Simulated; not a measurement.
Levels about the gap of amorphous Ti20O38 (58 atoms in a cell of 713 Å³, 3.64 g/cm³; zone centre alone, so wide bands show as single levels with stretches between that a denser mesh fills), at the geometry that PBE relaxed, where it gives -1.5 GPa on a denser mesh. The participation number counts the atoms over which a state spreads; weights are charges in smoothed Voronoi cells. The levels come from a single point, so bond lengths are those of that geometry. Method of the levels: PBE, scalar-relativistic without spin-orbit coupling. Sampling: the zone centre alone; Fermi-Dirac width 0.02 eV; no spin polarisation. The usual formal charges leave 4 electrons over, so the level spacing at the Fermi energy parts defect or band states and needn't be the band gap. So small a spacing is near the smearing width and the bands' dispersion over the mesh, so it is a value of this cell and mesh.

It comes from a melt-quench run on a machine-learned potential (CHGNet), relaxed afterwards by DFT. O atoms were pushed apart under 1.9 Å during the dynamics, to hinder bonds among them. The hot cell started wider than the set density and was brought back towards it in steps. It is the lowest in DFT energy of 2 quenches. It is a model cell: composition and starting density were chosen by hand, and all elements were melted together. No dispersion term was used. A short ab initio anneal came between quench and relaxation. Its density started from a set value of 3.64 and ended at 3.64 g/cm³. The simulated quench (nominally 240 K/ps over its main leg) is rapid and tends to freeze in more defects than a deposited or slowly cooled glass has. Values belong to this one cell and scatter from quench to quench. The volume was held where the preparation left it, at a PBE pressure of -1.5 GPa (tension). Stress components on the final sampling reach 1.9 GPa. On a 2×2×2 Γ-centred mesh force components of up to 0.30 eV/Å stay, since the relaxation ran on the zone centre alone.

| E - E(highest filled), eV | filling | participation number | largest on | weight O | weight Ti |
|---|---|---|---|---|---|
| -2.92 | filled | 18.7 | O, 2 neighbours | 0.92 | 0.08 |
| -2.87 | filled | 18.8 | O, 3 neighbours | 0.91 | 0.09 |
| -2.75 | filled | 18.9 | O, 3 neighbours | 0.93 | 0.07 |
| -2.75 | filled | 14.0 | O, 3 neighbours | 0.93 | 0.07 |
| -2.73 | filled | 21.4 | O, 2 neighbours | 0.93 | 0.07 |
| -0.15 | filled | 13.7 | Ti, 6 neighbours | 0.20 | 0.80 |
| 0.00 | filled | 14.3 | Ti, 6 neighbours | 0.22 | 0.78 |
| 0.13 | empty | 14.9 | Ti, 5 neighbours | 0.19 | 0.81 |
| 0.21 | empty | 15.2 | Ti, 6 neighbours | 0.19 | 0.81 |
| 0.29 | empty | 21.9 | Ti, 6 neighbours | 0.19 | 0.81 |
| 0.32 | empty | 14.4 | Ti, 6 neighbours | 0.19 | 0.81 |
| 0.40 | empty | 13.2 | Ti, 6 neighbours | 0.17 | 0.83 |
| 0.41 | empty | 20.9 | Ti, 6 neighbours | 0.18 | 0.82 |
| 0.46 | empty | 14.5 | Ti, 6 neighbours | 0.18 | 0.82 |

Most localised among these is the empty level at +0.40 eV, on a Ti atom, which has 6 neighbours (O 1.83 Å, O 1.91 Å, O 1.98 Å, O 2.03 Å, O 2.04 Å, O 2.53 Å).
